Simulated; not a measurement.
Consider a 48-atom cell of (Hf,Ta)O(O,N) started in the polar orthorhombic (Pca2_1) structure, site fractions Hf 0.875, Ta 0.125, O 0.875, N 0.125, short-range order 0.00 among the nearest mixed sites of the first mixed sublattice (0 is random, a negative value favours unlike neighbours), space group P1 at the end. Its start:

```
CELL_PARAMETERS angstrom
      5.25982     5.04338     5.07839
     -5.26637     5.04829    -5.07648
     -5.26831     5.05021     5.08041
ATOMIC_POSITIONS crystal
  Hf 0.15352 0.52082 0.59913
  Hf 0.14838 0.01061 0.10279
  Hf 0.64862 0.51427 0.10202
  Hf 0.64828 0.01572 0.60339
  Hf 0.84846 0.49660 0.38903
  Hf 0.85365 0.99950 0.88407
  Hf 0.35042 0.49861 0.88544
  Hf 0.35162 0.99085 0.38528
  Ta 0.38091 0.26153 0.63915
  Hf 0.36839 0.76331 0.14170
  Hf 0.86580 0.26491 0.13406
  Hf 0.86288 0.76302 0.63797
  Hf 0.62873 0.74877 0.35302
  Hf 0.63574 0.24474 0.85036
  Hf 0.13031 0.74652 0.85644
  Ta 0.13601 0.24571 0.35131
  O  0.21310 0.33526 0.50001
  O  0.21670 0.84112 0.00980
  O  0.71743 0.34475 0.00801
  O  0.71279 0.83924 0.51161
  O  0.78385 0.52542 0.62705
  O  0.79552 0.02784 0.12106
  O  0.27883 0.51535 0.13495
  O  0.28331 0.03517 0.62085
  O  0.11158 0.09567 0.86692
  O  0.09687 0.58804 0.37690
  O  0.60359 0.09915 0.37189
  O  0.59983 0.59622 0.87525
  O  0.89775 0.77093 0.26118
  O  0.90104 0.27407 0.75980
  O  0.39703 0.77470 0.75806
  O  0.39210 0.27733 0.24806
  O  0.58257 0.48033 0.38237
  O  0.60035 0.98298 0.88110
  O  0.09893 0.48822 0.88040
  O  0.09674 0.99141 0.38088
  O  0.40191 0.27358 0.86093
  N  0.40122 0.77462 0.36482
  O  0.91216 0.27169 0.35663
  O  0.90264 0.77517 0.86163
  N  0.60352 0.23451 0.61499
  O  0.62006 0.73790 0.10946
  O  0.12106 0.23825 0.11137
  O  0.11173 0.73814 0.61542
  O  0.37811 0.50609 0.63443
  O  0.38291 0.02550 0.12703
  O  0.88222 0.52253 0.13260
  O  0.89086 0.02933 0.62335
```

The mixing enthalpy is taken against the end members in the polar orthorhombic (Pca2_1) type (which need not be the stable form of every end member), relaxed in the same cell and mesh.

Calculation: PBE (plane waves to 420 eV, PAW). Scalar-relativistic, without spin–orbit coupling; the runs are not spin-polarised; PBE gaps are too small against experiment. Its k-point mesh 3×3×3, Fermi–Dirac width 0.01 eV.

```tsv
end member	weight	volume per atom (Å³)
HfO2	0.875	11.41
TaNO	0.125	10.60
```

**Question.** Predict the alloy's volume, bond lengths, mixing enthalpy and gap.

**Answer.** The volume per atom is 11.33 Å³ and the Hf–O bonds (within 1.22 times the sum of covalent radii) comes out as 2.173 Å on average, from 2.023 to 2.349 (91). The O–Ta bonds (within 1.22 times the sum of covalent radii) comes out as 2.106 Å on average, from 1.912 to 2.336 (13), the Hf–N bonds (within 1.22 times the sum of covalent radii) is 2.152 Å on average, from 2.073 to 2.235 (7) and the N–Ta bonds (within 1.22 times the sum of covalent radii) is 2.013 Å on average, from 2.013 to 2.013 (1). The mixing enthalpy per site of the first mixed sublattice is 89 meV, the departure of the mean lattice parameter from Vegard's line comes out as under 0.15 %, inside the noise of the relaxations and the PBE gap over the mesh and listed points off it comes out as 3.33 eV.
